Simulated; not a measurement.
```
CELL_PARAMETERS angstrom
      9.69479     0.00000     0.00000
     -4.84740     8.39594     0.00000
      0.00000     0.00000    27.17000
ATOMIC_POSITIONS crystal
  S  0.23760 0.04789 0.33062
  S  0.38142 0.47606 0.33048
  S  0.52394 0.90536 0.33048
  S  0.66667 0.33333 0.33075
  S  0.81030 0.76240 0.33062
  S  0.95211 0.18970 0.33062
  S  0.09464 0.61858 0.33048
  Sn 0.00000 0.00000 0.38550
  Sn 0.14271 0.42783 0.38496
  Sn 0.28512 0.85729 0.38496
  Sn 0.42880 0.28607 0.38534
  Sn 0.57217 0.71488 0.38496
  Sn 0.71393 0.14273 0.38534
  Sn 0.85727 0.57120 0.38534
  S  0.19147 0.23831 0.43999
  S  0.33333 0.66667 0.43881
  S  0.47502 0.09493 0.43986
  S  0.61991 0.52498 0.43986
  S  0.76169 0.95316 0.43999
  S  0.90507 0.38009 0.43986
  S  0.04684 0.80853 0.43999
  S  0.33333 0.66667 0.56119
  S  0.19147 0.95316 0.56001
  S  0.47502 0.38009 0.56014
  S  0.76169 0.80853 0.56001
  S  0.61991 0.09493 0.56014
  S  0.90507 0.52498 0.56014
  S  0.04684 0.23831 0.56001
  Sn 0.14271 0.71488 0.61504
  Sn 0.00000 0.00000 0.61450
  Sn 0.28512 0.42783 0.61504
  Sn 0.57217 0.85729 0.61504
  Sn 0.42880 0.14273 0.61466
  Sn 0.71393 0.57120 0.61466
  Sn 0.85727 0.28607 0.61466
  S  0.38142 0.90536 0.66952
  S  0.23760 0.18970 0.66939
  S  0.52394 0.61858 0.66952
  S  0.81030 0.04789 0.66939
  S  0.66667 0.33333 0.66925
  S  0.95211 0.76240 0.66939
  S  0.09464 0.47606 0.66952
```

These are PBE+D3(BJ) (plane waves to 420 eV, PAW) values and carry that method's errors. Spin–orbit coupling is left out. Its k-point mesh 4×4×1, Fermi–Dirac width 0.01 eV. A dipole correction is on.

Question: Name the layers and their stacking, and give its binding and gap.

Answer: 2 layers of SnS2, twisted by 21.8° (SnS2 octahedral (1T)).
| Item | Result |
|---|---|
| step of the vacuum level across the stack (top less bottom) | 0.00 eV |
| interaction energy of the frozen layers | -14.9 meV/Å² |
| interaction energy without the D3 term at this geometry | +3.1 meV/Å² |
| PBE gap over the mesh and listed points off it | 1.55 eV |
| valence and conduction edges under the vacuum level of the lower face | 6.76 and 5.21 eV |
